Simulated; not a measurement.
We consider BiTeBr (P3m1, No. 156, 3 atoms in the cell; start mp-33723), described by r²SCAN0 (plane waves, PAW).

Settings: plane-wave cutoff 520 eV, 9×9×4 k mesh (along the axes of the cell as run), Fermi–Dirac smearing 0.01 eV, scalar-relativistic PAW data made under PBE.

Cell (relaxed with PBE-D3(BJ)):

```cif
data_BiBrTe
_chemical_formula_sum 'Bi1 Te1 Br1'
_space_group_name_H-M_alt 'P 1'
_space_group_IT_number 1
_cell_length_a 4.27488
_cell_length_b 4.27488
_cell_length_c 6.48604
_cell_angle_alpha 90.000
_cell_angle_beta 90.000
_cell_angle_gamma 120.000
loop_
_space_group_symop_operation_xyz
  'x, y, z'
loop_
_atom_site_label
_atom_site_type_symbol
_atom_site_fract_x
_atom_site_fract_y
_atom_site_fract_z
_atom_site_occupancy
Bi1 Bi 0.00000 0.00000 0.00693 1
Te1 Te 0.33333 0.66667 0.27694 1
Br1 Br 0.66667 0.33333 0.71613 1
```

Question: Estimate the band gap and direct gap at Γ that the calculation returns.

Answer: 
band gap: 2.37 eV
direct gap at Γ: 3.86 eV

Note: cell and atoms aren't relaxed at this level (largest force component 0.45 eV/Å).

Spin–orbit coupling is not included; with these elements it can move the gap by several tenths of an eV or more.

The computed numbers hold no vibrational or temperature effects.

A start named mp-… is a Materials Project structure, which need not be a measured phase.
